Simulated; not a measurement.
By PBEsol, the system below comes out a metal.

Input:

```yaml
crystal:
  lattice:
    - [2.70783, 0.00000, 0.00000]
    - [-1.35391, 2.34505, 0.00000]
    - [0.00000, 0.00000, 4.26810]
  atoms:
    - { symbol: Ru, position: [0.33333, 0.66667, 0.25000] }
    - { symbol: Ru, position: [0.66667, 0.33333, 0.75000] }
```

Space group of this cell: P6_3/mmc, hcp (Mg type). The cell is taken as given; by PBEsol its mean pressure is -5.7 GPa.

Level of theory: PBEsol (plane waves, PAW).

The current runs along the normal of the first two printed vectors; no spin-orbit coupling. Scaled by the factor s: all lengths (ions clamped). Meshes 24×24×14 and 42×42 across the current in all rows.

```tsv
s	mean pressure (GPa)	ballistic conductance per area (both spins) (× 10¹⁵ S/m²)
0.98	16.8	1.78
1.00	-5.7	1.69
1.02	-22.1	?
```

Take the slope of the ballistic conductance per area (both spins) against ln s from the two given rows, extrapolate to s = 1.02, and say what the run there gives.

Slope = (1.78 − 1.69) / ln 0.98 = -4.45 × 10¹⁵ S/m². The line gives 1.69 + (-4.45) × ln 1.02 = 1.60 × 10¹⁵ S/m². The run gives 1.61 × 10¹⁵ S/m², which agrees with the line within the rounding of the printed values.
